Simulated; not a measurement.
Consider these faces of alpha gallium, relaxed from ideal cuts in 1x1 cells: (010), (100), (101), (110), (111), (121), (221). The long axis of the cell is b, and the (010) slab is cut through the Ga2 dimers; the other (010) cut, which leaves the dimers whole, is not among them.

Computed with PBE (plane waves to 420 eV, PAW).

Problem. Rank these by surface energy (lowest first), as PBE gives it.

Solution. (100) (0.47 J/m²), (111) (0.54 J/m²), (101) (0.57 J/m²), (121) (0.60 J/m²), (221) (0.62 J/m²), (110) (0.67 J/m²), (010) (0.84 J/m²)
